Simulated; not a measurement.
# Effect of tensor shear ε_xy = +0.86 % on Mg2Sn

Start from Mg₂Sn (space group Fm-3m, No. 225; a = 6.664 Å; relaxed with 0.1 eV smearing). Axes: x, y, z lie along the cube axes.

One thing is altered: tensor shear ε_xy = +0.86 % (engineering shear γ = 0.0172); the atoms relax in the strained cell.

Calculations: LDA, no spin-orbit coupling. k-mesh 15×15×15 (Γ-centred); smearing 0.1 eV (Fermi–Dirac).

The volume per atom stays 24.66 Å³ and the space group changes from Fm-3m (No. 225) to Immm (No. 71). The shortest interatomic distance shrinks by 0.0104 Å to 2.875 Å and the energy increases by 0.8 meV/atom. The pressure (mean of the normal stresses, compression positive) stays 0.0 GPa and the band gap is still zero. The largest internal atomic displacement comes out as 0.010 Å and the stress (xx, yy, zz, yz, xz, xy; compression positive) is (0.0, 0.0, 0.0, 0.0, 0.0, -0.6) GPa.

Final structure:

```yaml
crystal:
  lattice:
    - [0.02865, 3.33192, 3.33192]
    - [3.33192, 0.02865, 3.33192]
    - [3.36057, 3.36057, 0.00000]
  atoms:
    - { symbol: Mg, position: [0.24843, 0.24843, 0.25157] }
    - { symbol: Mg, position: [0.75157, 0.75157, 0.74843] }
    - { symbol: Sn, position: [0.00000, 0.00000, 0.00000] }
```

Stability against distortions was not tested.
